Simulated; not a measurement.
Input:

End structure of the (115) surface of germanium, 2 pairs of surface atoms bonded, Cl on 5 of 6 dangling bonds, none on a paired Ge at depth 1.1 Å (bottom of the slab: built like the top, H on every dangling bond, free):

```
CELL_PARAMETERS angstrom
      8.14587     0.00000     0.00000
      2.03647    10.58180     0.00000
      0.00000     0.00000    30.50000
ATOMIC_POSITIONS crystal
  Ge 0.09282 0.00467 0.31832
  Ge 0.40449 0.00229 0.31816
  Ge 0.43747 0.21698 0.34081
  Ge 0.95423 0.21932 0.34162
  Ge 0.18579 0.63608 0.35422
  Ge 0.49832 0.63265 0.35461
  Ge 0.52280 0.85079 0.37648
  Ge 0.05105 0.85290 0.37644
  Ge 0.18482 0.26925 0.38711
  Ge 0.68574 0.25183 0.38372
  Ge 0.62721 0.47703 0.41150
  Ge 0.13053 0.48910 0.41287
  Ge 0.27638 0.89583 0.42548
  Ge 0.77864 0.88395 0.41883
  Ge 0.72362 0.10700 0.44807
  Ge 0.22000 0.11843 0.44978
  Ge 0.37037 0.51852 0.45812
  Ge 0.87037 0.51852 0.45812
  Ge 0.81481 0.74074 0.48537
  Ge 0.31481 0.74074 0.48537
  Ge 0.46296 0.14815 0.49446
  Ge 0.96296 0.14815 0.49446
  Ge 0.90741 0.37037 0.52172
  Ge 0.40741 0.37037 0.52172
  Ge 0.55340 0.78138 0.53174
  Ge 0.05811 0.77274 0.52963
  Ge 0.00261 0.99487 0.55506
  Ge 0.49798 0.00437 0.56041
  Ge 0.64846 0.41150 0.56831
  Ge 0.14938 0.39784 0.56754
  Ge 0.09381 0.62019 0.59134
  Ge 0.59239 0.63521 0.59603
  Ge 0.75130 0.03684 0.60274
  Ge 0.22944 0.04348 0.60371
  Ge 0.09613 0.25973 0.63004
  Ge 0.77983 0.25380 0.62486
  Ge 0.84121 0.67236 0.63812
  Ge 0.32286 0.67216 0.63781
  Ge 0.18655 0.88928 0.66141
  Ge 0.87179 0.88815 0.66240
  H  0.03582 0.96840 0.27215
  H  0.47837 0.96601 0.27186
  H  0.41544 0.30686 0.30029
  H  0.93122 0.30982 0.30129
  H  0.12969 0.59794 0.30816
  H  0.56866 0.59891 0.30774
  Cl 0.66796 0.27742 0.69021
  Cl 0.87794 0.54268 0.69425
  Cl 0.34622 0.54893 0.69531
  Cl 0.26715 0.93881 0.72606
  Cl 0.76976 0.92957 0.72769
```

Slab: 51 atoms, 14.4 Å thick at the start with caps and adatoms; k 4x3x1, smearing 0.025 eV, dipole-corrected; 8 atoms held, the rest relaxed; no symmetry held; spin-polarised, ending with about 1.0 μB a cell; orders that need a larger cell were not tried, no spin-orbit, no U. It is one candidate, not shown to be the stable structure of the face.

Task: What is the computed gap of the slab on its k-mesh (PBE)?

Result: 0.21 eV

Task: What is the computed highest filled level below the top vacuum level (PBE)?

Result: 6.16 eV
